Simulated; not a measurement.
The starting structures come from a database of crystals and need not be the phases stable at ambient conditions.

 Where the default PAW files enter, the runs use the earlier of the program's two default sets.

Given:

```yaml
crystal:
  lattice:
    - [5.55923, 0.00000, 0.00000]
    - [0.00000, 5.55923, 0.00000]
    - [2.77962, -2.77962, 4.33698]
  atoms:
    - { symbol: Si, position: [0.25000, 0.25000, 0.50000] }
    - { symbol: Si, position: [0.00000, 0.00000, 0.00000] }
    - { symbol: S, position: [0.90799, 0.12500, 0.75000] }
    - { symbol: S, position: [0.12500, 0.34201, 0.25000] }
    - { symbol: S, position: [0.34201, 0.62500, 0.75000] }
    - { symbol: S, position: [0.62500, 0.90799, 0.25000] }
```

Space group of this cell: I-42d. The cell is taken as given.

The current runs along the normal of the first two printed vectors, the (001) plane. All runs by the program, plane waves and PAW, without spin-orbit coupling; the base is r2SCAN.

| run | mean pressure (GPa) | gap (eV) | mid-gap κ (1/Å) |
|---|---|---|---|
| base | 0.2 | 3.57 | 0.334 |
| all lengths scaled by 0.98 | 6.0 | 3.48 | 0.338 |
| all lengths scaled by 1.02 | -4.1 | 3.61 | 0.327 |
| lda in place of r2scan | -1.7 | [?] | [?] |
| lengths across the current scaled by 0.98, ions clamped | 4.2 | [?] | [?] |
| lengths across the current scaled by 1.02, ions clamped | -3.0 | 3.62 | 0.328 |
| lengths along the current scaled by 0.97, ions clamped | 2.5 | 3.54 | 0.334 |
| lengths along the current scaled by 1.03, ions clamped | -1.8 | [?] | [?] |
| pbesol in place of r2scan | 0.1 | 3.09 | 0.302 |

Q: Complete the blanks.

A: 
- lda in place of r2scan, gap (eV): 3.03
- lda in place of r2scan, mid-gap κ (1/Å): 0.294
- lengths across the current scaled by 0.98, ions clamped, gap (eV): 3.50
- lengths across the current scaled by 0.98, ions clamped, mid-gap κ (1/Å): 0.339
- lengths along the current scaled by 1.03, ions clamped, gap (eV): 3.60
- lengths along the current scaled by 1.03, ions clamped, mid-gap κ (1/Å): 0.333
